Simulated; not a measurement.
**Input and output of a self-consistent single point for PtS2 (P3m1, 3 atoms in the cell) (unnamed code)**

Level of theory: PBE (plane waves, PAW; the unnamed code).

Input:

Unnamed-code input:
```yaml
# PtS2
crystal:
  lattice:
    - [1.761150, -3.050401, 0.000000]
    - [1.761150, 3.050401, 0.000000]
    - [0.000000, 0.000000, 5.014800]
  atoms:
    - { symbol: Pt, position_ang: [0.000000, 0.000000, 0.049998] }
    - { symbol: S, position_ang: [1.761150, 1.016802, 1.153404] }
    - { symbol: S, position_ang: [1.761150, -1.016802, 3.861396] }
basis:
  ecutwfc: 420.0 eV
kpoints:
  mp_grid: { grid: [8, 8, 5] }
hamiltonian:
  xc: pbe
  pseudopotentials: { kind: paw }
scf:
  occupations: { method: fermi_dirac, width: 0.05 eV }
output:
  forces: true
  eigenvalues: true
  stress: true
```

Output, abridged:

```
WARN the atoms were moved onto the symmetric positions of the space group found under crystal.symmetry.tolerance 1.0e-5 (fractional …
WARN dft: RAYON_NUM_THREADS=1 ignored (pool sized by the plan → 1); use --threads N
Pseudopotentials: kind: paw
Pseudopotential: Pt, paw, valence charge 18
Pseudopotential: S, paw, valence charge 6
Crystal: 3 atoms, lattice volume = 53.881 Å³
Basis set: ecut = 420 eV, 1043 PW (Γ), exchange–correlation on 48×48×72 points (8 copies of the dense FFT grid, shifted against one another)
Bands: 19, of which v1, the nominal top of the filled ones, is band 15 counted from 1 (14 counted from 0)
Symmetry: 6 space group operations
Space group: P3m1 (ITA 156), of the structure as read, at distance tolerance 3.8e-5 Å
k-points: 40 of 320 (time reversal used)
Initial density: superposition of atomic densities (neutral atoms: chi_scale 0, normalization atom), corrected by the library's trained network
Initial wavefunctions: pseudopotential atomic-orbital guess
Eigensolver: davidson
Functional: x = pbe(κ = 0.804, μ = 0.2195149727645171), c = pbe(β = 0.06672455060314922)
SCF iter   1: F=—  HF=-14327.999193 eV  |F-HF|=—  |Δ(HF+E_count)|=         —  Δρ=3.51e-3  dr2=6.27e-3  ethr=1.77e-3  ⟨swp⟩=5.6  Hψ=3833  notcnv=0
all-band conjugate gradients solve this SCF's bands
preconditioner: auto → Resta (q_TF=auto, 2.475 Å⁻¹)
SCF iter   2: F=—  HF=-14327.998867 eV  |F-HF|=—  |Δ(HF+E_count)|=   3.27e-4  Δρ=1.83e-3  dr2=2.21e-3  ethr=2.09e-5  ⟨swp⟩=2.1  Hψ=1339  notcnv=0
SCF iter   3: F=—  HF=-14327.998891 eV  |F-HF|=—  |Δ(HF+E_count)|=   2.45e-5  Δρ=5.72e-4  dr2=2.09e-4  ethr=7.37e-6  ⟨swp⟩=2.0  Hψ=1164  notcnv=0
SCF iter   4: F=—  HF=-14327.998871 eV  |F-HF|=—  |Δ(HF+E_count)|=   1.96e-5  Δρ=2.15e-4  dr2=2.29e-5  ethr=6.97e-7  ⟨swp⟩=2.9  Hψ=1249  notcnv=0
SCF iter   5: F=—  HF=-14327.998830 eV  |F-HF|=—  |Δ(HF+E_count)|=   4.19e-5  Δρ=7.49e-5  dr2=5.03e-6  ethr=7.64e-8  ⟨swp⟩=2.0  Hψ=1122  notcnv=0
SCF iter   6: F=—  HF=-14327.998830 eV  |F-HF|=—  |Δ(HF+E_count)|=   6.45e-7  Δρ=2.98e-5  dr2=7.32e-7  ethr=1.68e-8  ⟨swp⟩=2.0  Hψ=1107  notcnv=0
SCF iter   7: F=-14327.998830 eV  HF=-14327.998830 eV  |F-HF|=5.80e-9  |Δ(HF+E_count)|=   1.72e-7  Δρ=1.07e-5  dr2=9.73e-8  ethr=3.33e-10  ⟨swp⟩=3.1  Hψ=3204  notcnv=0
SCF 1 converged in 7 iterations: F = -14327.998830 eV  dr2 = 9.73e-8
SCF converged after 7 iterations
Free energy (F): -14327.998830 eV
Harris-Foulkes:  -14327.998830 eV  (|F-HF|=5.80e-9)
Internal energy: -14327.998823 eV  (E = F + TS)
E sigma→0 (E₀):  -14327.998827 eV
Entropy (-TS):   -0.000007 eV (-0.002 meV/atom)
Fermi energy:    11.732457 eV
--- Per-component energies (eV) ---
  E_band       = -312.804624
  E_kinetic    = 855.945299
  E_local      = -3103.802511  (includes V_loc(G=0)·N_el)
  E_nonlocal   = 255.127457
  E_hartree    = 1229.325877
  E_xc         = -458.143773
  E_vxc        = -480.645166  (∫ρ·V_xc dr)
  E_paw        = -10654.178909  (= ΣΔE_a)
  E_vpaw       = -298.076549  (= ΣTr[D̂ρ^β])
  E_aug_tail   = 0.000190  (compensation charges beyond the density's cutoff)
  E_ewald      = -2452.272452
  E_smearing   = -0.000007  (= −TS)
  E_closure    = 0.000000  (closes the sum)
  Σ components = -14327.998830   (vs F -14327.998830, Δ=0.00e0)
--- Forces (eV/Å), atoms counted from 1 ---
  atom   1  Pt    -0.00000000    -0.00000000    -1.06369625
  atom   2  S      0.00000000     0.00000000     1.84431818
  atom   3  S     -0.00000000    -0.00000000    -0.78066103
  max |Σ_I F_I| component: 3.91e-5 eV/Å
--- Stress (GPa, compression-positive) ---
       14.487046      -0.000000       0.000000
       -0.000000      14.487046       0.000000
        0.000000       0.000000      11.216855
  P = ⅓ Tr σ = 13.3970 GPa (133.970 kbar)
  The stress holds the Pulay correction. Without it, at fixed plane waves, as pw.x and ABINIT print it: P = 13.3626 GPa
--- Band table (eV; the first three rows and the last of 40) ---
  k-point 0: bands = ["-88.2989", "-42.5705", "-42.5705", "-42.4028", "-4.4023", "-1.1050", "4.1574", "4.1574", "4.2124", "7.2208", "7.2208", "9.3917", "10.1397", "10.1397", "11.1903", "13.7197", "13.7197", "15.9921", "17.1434"]
  k-point 1: bands = ["-88.2989", "-42.5705", "-42.5705", "-42.4028", "-4.3107", "-1.3649", "4.1648", "4.1648", "4.6292", "7.2121", "7.2121", "9.2480", "10.0669", "10.0669", "10.8402", "13.8904", "13.8904", "16.1289", "17.7519"]
  k-point 2: bands = ["-88.2989", "-42.5705", "-42.5705", "-42.4028", "-4.1351", "-1.7785", "4.1767", "4.1767", "5.3893", "7.1987", "7.1987", "8.8034", "9.9553", "9.9553", "10.4204", "14.1818", "14.1818", "16.5890", "18.5884"]
  k-point 39: bands = ["-88.2983", "-42.5916", "-42.5849", "-42.3992", "-2.2217", "-1.9342", "4.1299", "4.6808", "5.2675", "6.5356", "6.9019", "7.6443", "7.9051", "9.2379", "9.5581", "13.1253", "13.6453", "17.9593", "18.7345"]
```

The run converged in 7 iterations.

The starting cell has typed, rounded lattice constants, without a prior relaxation at this level. Its lattice was rescaled by up to half a per cent. One atom was moved a little off its site on purpose. Spin-orbit coupling is off. With a pressure of about 13 GPa the cell is away from its equilibrium volume at this level. Forces in this geometry exceed 1 eV/Å. The unnamed code's pressure includes its estimate of the finite-basis (Pulay) stress.
